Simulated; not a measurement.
Functionals compared on O on monolayer 1H WS2, one in a 3x3 cell, started at the site 'bridge S-S (span 3.2 Å)', in the program (plane waves, PAW). The structure was relaxed with PBE; the other rows are single points on it, each with its references at the same level. Cutoff 420 eV (500 eV for r2SCAN). The points keep PBE's geometry, so relaxation under the other functionals is left out.

Model: 28-atom slab, 2x2x1 mesh, Fermi-Dirac 0.01 eV, dipole correction, 1 atoms held, the rest relaxed; no symmetry held; spin-polarised, no spin-orbit, no U, no dispersion correction. The starting moment vanished. The oxygen left the bridge and ended on top of a single S atom, 1.49 Å from it. In PBE it is, or lies within 0.03 eV of, the lowest of the starts that converged. These notes are the PBE run's. r2SCAN: The program's check for a lower electronic state was not made. Adsorption energies are against ½ O2(g). A negative adsorption energy means that the adsorbate is more stable on the surface than in its reference.

```
functional  adsorption energy (eV)  magnetic moment of the cell (μB)          rough cost of the single point
----------  ----------------------  --------------------------------  --------------------------------------
PBE                          -0.33                              0.00                                       –
RPBE                         -0.14                              0.00             very roughly 5 core-minutes
r2SCAN                  (withheld)                              0.00  about 11 core-minutes (a rough figure)
```

**Question.** Some entries are withheld; supply them.

**Answer.** 
- r2SCAN, adsorption energy (eV): -0.35

The program is a quantum-chemistry and plane-wave code.
